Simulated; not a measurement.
O on the (100) surface of germanium (p(2x2) alternately buckled dimers; a constructed slab, bottom: dihydride, held), one in a cell of 66 Å², started at the site 'bridge Ge-Ge (span 2.4 Å)'

Method: PBE (plane waves to 420 eV, PAW).

Model: 41-atom slab, 11.3 Å thick at the start with caps and adatoms under the adsorbate (thin: gaps and levels are the slab's own), 3x3x1 mesh, Fermi-Dirac 0.01 eV, dipole correction, 24 atoms held, the rest relaxed; start symmetry kept, larger cells not searched; spin-polarised, no spin-orbit, no U, no dispersion correction. The starting moment vanished. At the end it is bonded to 2 Ge. In PBE it is, or lies within 0.03 eV of, the lowest of the starts that converged.

```
Property                                                                                                                                                                         Value
----------------------------------------------------------------------------------------------------  --------------------------------------------------------------------------------
energy of the end state, in which the adsorbate broke or entered a bond of the host, against ½ O2(g)                                                                          -2.35 eV
change of the step from the bottom to the top vacuum level, against the clean slab                                                                                             0.12 eV
energy released by relaxation                                                                                                                                                  2.10 eV
height of the binding atom over the mean of the host atoms within 0.3 Å of the top one                                                                                         0.180 Å
magnetic moment of the cell                                                                                                                                                    0.00 μB
largest move of a host atom                                                                                                                                                     0.53 Å
caution                                                                                               the clean host was not checked against rearrangement in a larger or rattled cell
cost                                                                                                                                                          roughly 120 core-minutes
```

A negative adsorption energy means that the adsorbate is more stable on the surface than in its reference.
